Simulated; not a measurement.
Consider Co₂P (space group P-62m, No. 189; a = 5.6557 Å, c = 3.3597 Å; ferromagnetic; a cell from a computed database, its experimental status unchecked).

Level of theory: plane-wave PAW DFT at the PBEsol level (unnamed code 420 eV), no spin-orbit coupling.

One change was made to it. Results:

The magnetic state stays ferromagnetic; the lattice parameter a decreases by 0.019 Å (5.656 Å → 5.637 Å).

Problem. Which of these changes matches the shifts?
A) pressure 3 GPa
B) pressure 0.7 GPa
C) pressure 7.5 GPa
D) pressure 0.3 GPa

Solution. A, pressure 3 GPa. For comparison, the lattice parameter a in the other runs: pressure 0.3 GPa gives 5.654 Å; pressure 7.5 GPa gives 5.610 Å; pressure 0.7 GPa gives 5.651 Å.

The magnetic state is the one reached from the starting moments; the real material's order can differ, and small cells can't hold many antiferromagnetic ones. Load acts through the strain it causes; cell and atoms are relaxed under it. Whether these cells are dynamically stable was not tested. Competing high-pressure phases were not computed.
